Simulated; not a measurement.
We look at the energy of configuration A over configuration B. The value is E(A) − E(B).

Cell A: a supercell of 96 sites of ZnO (wurtzite, P6₃mc) with one empty O site amid 2 Zn and 2 Mg; two times Mg on a Zn site (4 O at 1.98–2.00 Å); Mg on a Zn site (4 O at 1.98–1.99 Å); Mg on a Zn site (3 O at 1.97 Å) and more; the closest two of these centres are 2.0 Å apart, the farthest 6.8 Å; spin state with PBE: run without spin, k-point mesh 2×3×2.
```xyz
95
Lattice="13.1176 0.0000 0.0000 -4.9191 8.5201 0.0000 0.0000 0.0000 10.5865" Properties=species:S:1:pos:R:3 pbc="T T T"
Zn     1.6413     0.9556     2.6500
Zn     0.0008     1.8990    -0.0014
O      1.6462     0.9455     4.6599
O      0.0016     1.9015     2.0087
Zn     1.6416     0.9451     7.9387
Zn     0.0041     1.9034     5.2941
O      1.6455     0.9526     9.9496
O      0.0039     1.8963     7.3014
Zn     0.0016     3.7941     2.6558
Zn    -1.6496     4.7287    -0.0024
O      0.0016     3.8054     4.6653
O     -1.6466     4.7311     2.0126
Zn     0.0007     3.7928     7.9312
Zn    -1.6925     4.7269     5.2800
O      0.0000     3.7937     9.9445
O     -1.6419     4.7353     7.2904
Zn    -1.6444     6.6268     2.6562
Zn    -3.2823     7.5742    -0.0067
O     -1.6408     6.6269     4.6591
O     -3.2779     7.5823     2.0056
Zn    -1.6439     6.6241     7.9505
Zn    -3.2989     7.5486     5.2875
O     -1.6364     6.6276     9.9576
O     -3.2795     7.5717     7.2970
Zn     4.9120     0.9401     2.6718
Zn     3.2864     1.9048     0.0030
O      4.9436     0.9349     4.6819
O      3.2878     1.9039     2.0168
Zn     4.9211     0.9460     7.9687
Zn     3.2927     1.8980     5.2910
O      4.9262     0.9317     9.9779
O      3.2877     1.8860     7.3035
Zn     3.2898     3.8007     2.6652
Zn     1.6412     4.7398    -0.0033
O      3.3791     3.8035     4.6739
O      1.6475     4.7367     2.0151
Zn     3.2934     3.7894     7.9140
Zn     1.6924     4.7264     5.2853
O      3.2782     3.7900     9.9325
O      1.6466     4.7328     7.2959
Zn     1.6467     6.6314     2.6691
Mg    -0.0081     7.5601     0.0095
O      1.6345     6.6302     4.6717
O      0.0019     7.5753     2.0103
Zn     1.6413     6.6166     7.9637
Mg    -0.0109     7.5550     5.3042
O      1.6401     6.6430     9.9737
O      0.0026     7.5717     7.3048
Zn     8.2059     0.9362     2.6828
Zn     6.5685     1.8736     0.0285
O      8.1738     0.9452     4.6942
O      6.5610     1.9250     2.0706
Mg     8.2057     0.9507     7.9605
Mg     6.5479     1.8657     5.3382
O      8.1941     0.9282     9.9540
O      6.5715     1.8794     7.3116
Mg     6.5592     3.8348     2.5284
Zn     4.9069     4.7493    -0.0227
O      4.9187     4.7512     1.9952
Zn     6.5565     3.7724     7.9654
Zn     5.1716     4.6563     5.2461
O      6.5622     3.7765     9.9858
O      4.9410     4.7218     7.2797
Zn     4.9099     6.6413     2.6627
Mg     3.2877     7.5660     0.0059
O      4.9315     6.5967     4.6650
O      3.2771     7.5832     2.0021
Zn     4.9265     6.6103     7.9233
Zn     3.2968     7.5322     5.3184
O      4.9141     6.6364     9.9397
O      3.2797     7.5836     7.3301
Zn    11.4767     0.9566     2.6436
Zn     9.8237     1.8972     0.0062
O     11.4698     0.9640     4.6538
O      9.8263     1.9029     2.0179
Zn    11.4786     0.9597     7.9414
Zn     9.8306     1.9080     5.3033
O     11.4725     0.9540     9.9532
O      9.8276     1.8891     7.3103
Zn     9.8262     3.8002     2.6654
Zn     8.2212     4.7513    -0.0218
O      9.7352     3.8086     4.6722
O      8.1985     4.7515     1.9927
Zn     9.8301     3.7940     7.9075
Zn     7.9451     4.6613     5.2456
O      9.8376     3.7827     9.9283
O      8.1762     4.7237     7.2789
Zn     8.2014     6.6429     2.6525
Zn     6.5598     7.5723    -0.0089
O      8.1770     6.5999     4.6569
O      6.5539     7.5806     2.0045
Zn     8.1933     6.6188     7.9127
Zn     6.5559     7.5845     5.2913
O      8.1984     6.6354     9.9282
O      6.5564     7.5860     7.2982
```

Cell B: a supercell of 96 sites of ZnO (wurtzite, P6₃mc) with one empty O site amid 4 Zn; two times Mg on a Zn site (4 O at 1.98–2.01 Å); Mg on a Zn site (4 O at 1.98 Å); Mg on a Zn site (4 O at 1.99–2.00 Å) and more; the closest two of these centres are 3.3 Å apart, the farthest 6.8 Å; spin state with PBE: run without spin, k-point mesh 2×3×2.
```
CELL_PARAMETERS angstrom
     13.11755     0.00000     0.00000
     -4.91908     8.52010     0.00000
      0.00000     0.00000    10.58649
ATOMIC_POSITIONS crystal
  Zn 0.16752 0.11271 0.25025
  Zn 0.08364 0.22238 0.99887
  O  0.17143 0.11598 0.44016
  O  0.08308 0.22201 0.18905
  Zn 0.16881 0.11263 0.74871
  Zn 0.08386 0.22223 0.50008
  O  0.16877 0.11268 0.93929
  O  0.08354 0.22207 0.68975
  Zn 0.16701 0.44396 0.25046
  Zn 0.08302 0.55509 0.99910
  O  0.17098 0.44554 0.44037
  O  0.08383 0.55533 0.18957
  Zn 0.16840 0.44527 0.74838
  Zn 0.08453 0.55552 0.49904
  O  0.16809 0.44542 0.93904
  O  0.08413 0.55589 0.68911
  Zn 0.16678 0.77782 0.25067
  Zn 0.08380 0.88958 0.99907
  O  0.16763 0.77838 0.43998
  O  0.08439 0.89046 0.18945
  Zn 0.16697 0.77814 0.75067
  Zn 0.08507 0.89112 0.49920
  O  0.16718 0.77801 0.94029
  O  0.08395 0.88970 0.68921
  Zn 0.41672 0.11102 0.25235
  Zn 0.33525 0.22473 0.00337
  O  0.41627 0.11298 0.44233
  O  0.33602 0.22775 0.19404
  Zn 0.41746 0.11337 0.75018
  Zn 0.34179 0.24175 0.49335
  O  0.41595 0.11037 0.94075
  O  0.33487 0.22457 0.68463
  Zn 0.41702 0.44563 0.27056
  Zn 0.33432 0.55601 0.00278
  O  0.33538 0.55375 0.19371
  Zn 0.41653 0.44428 0.75089
  Zn 0.34206 0.54590 0.49342
  O  0.41671 0.44494 0.93930
  O  0.33457 0.55463 0.68448
  Zn 0.41735 0.77801 0.25228
  Mg 0.33274 0.88826 0.99980
  O  0.41502 0.77401 0.44189
  O  0.33396 0.88927 0.18939
  Zn 0.41558 0.77523 0.75074
  Mg 0.33288 0.88876 0.50062
  O  0.41663 0.77822 0.94134
  O  0.33405 0.88956 0.68964
  Zn 0.66589 0.10955 0.25237
  Zn 0.58331 0.22094 0.00132
  O  0.66464 0.11082 0.44279
  O  0.58401 0.22355 0.19198
  Mg 0.66692 0.11249 0.75051
  Mg 0.58274 0.22499 0.50067
  O  0.66532 0.10869 0.93887
  O  0.58407 0.22204 0.68887
  Mg 0.66645 0.44590 0.24953
  Zn 0.58208 0.55526 0.00339
  O  0.66305 0.44466 0.43811
  O  0.57987 0.55310 0.19377
  Zn 0.66494 0.44384 0.75015
  Zn 0.56796 0.54424 0.49355
  O  0.66585 0.44446 0.94114
  O  0.58145 0.55347 0.68462
  Zn 0.66492 0.77745 0.25079
  Mg 0.58323 0.88767 0.99945
  O  0.66260 0.77182 0.44077
  O  0.58304 0.88909 0.18822
  Zn 0.66527 0.77442 0.74904
  Zn 0.58225 0.88666 0.50243
  O  0.66548 0.77622 0.93971
  O  0.58366 0.89005 0.69257
  Zn 0.91628 0.11050 0.24964
  Zn 0.83176 0.22145 0.00024
  O  0.91644 0.10983 0.43974
  O  0.83266 0.22201 0.19033
  Zn 0.91674 0.11139 0.74955
  Zn 0.83338 0.22171 0.50016
  O  0.91627 0.11079 0.93977
  O  0.83250 0.22168 0.68998
  Zn 0.91684 0.44531 0.24990
  Zn 0.83391 0.55601 0.99994
  O  0.91630 0.44496 0.44009
  O  0.83232 0.55548 0.19000
  Zn 0.91723 0.44453 0.74865
  Zn 0.83066 0.55602 0.49954
  O  0.91631 0.44382 0.93911
  O  0.83238 0.55499 0.68947
  Zn 0.91743 0.77833 0.24931
  Zn 0.83252 0.88756 0.99919
  O  0.91750 0.77901 0.43939
  O  0.83191 0.88758 0.18967
  Zn 0.91692 0.77794 0.74918
  Zn 0.83091 0.88600 0.49983
  O  0.91711 0.77812 0.93918
  O  0.83252 0.88822 0.68947
```

All numbers come from an electronic-structure code, plane waves with PAW, the program's default PAW set, cutoff 420 eV, 500 eV for r2SCAN. The structures are at rest with PBE, within the held lattices; other levels are single points on them. Neutral cells; Fermi-Dirac smearing of at most 0.05 eV in the solids, energies taken to zero width. The lattices are those relaxed with PBE, so at other levels the solids can be strained, which adds to the spread. Larger cells are relaxed from a start prepared with the learned potential CHGNet, on a coarser mesh till forces fall under 0.03 eV/Å, which some starts already meet. A dispersion term (D3(BJ), or D4 for r2SCAN) was computed beside these levels and is taken off wherever the name lacks it. The PAW files were made for PBE and serve at the other functionals too. Space groups of crystals are read within 0.01 Å. No zero-point or thermal terms. Cells are local rest points, mostly with their start's symmetry. No correction for cell size.

Question: What is the computed value (r2SCAN)?

Answer: 0.78 eV for A less B, so B lies lower.

Question: List the value at the remaining levels and say how far they part.

Answer: 
| Method | value (eV) | less r2SCAN |
|---|---|---|
| PBE | 0.90 | 0.12 |

The levels shown span 0.12 eV, from r2SCAN (0.78) to PBE (0.90).
